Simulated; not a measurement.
Take TiN in the rock salt structure (space group Fm-3m, No. 225; a = 4.2331 Å; relaxed with 0.1 eV smearing) as the base. Axes: x, y, z lie along the cube axes.

Method: r2SCAN, scalar-relativistic without spin-orbit coupling.

A first run, uniaxial strain ε_zz = +1.11 %, gives secant values C11 ≈ 580 GPa and C12 ≈ 130 GPa from its stress. A second run applies isotropic strain −1.33 %.

### Question
What does linear elasticity predict for the bulk modulus −ΔP/(ΔV/V₀) in the second run, and what does the run give?

### Answer
Linear elasticity: (C11 + 2 C12)/3 = 280 GPa. The run gives 330 GPa; any difference comes from nonlinear terms at these strains and numerical noise.

Whether these cells are dynamically stable was not tested. All final runs are without spin polarisation.
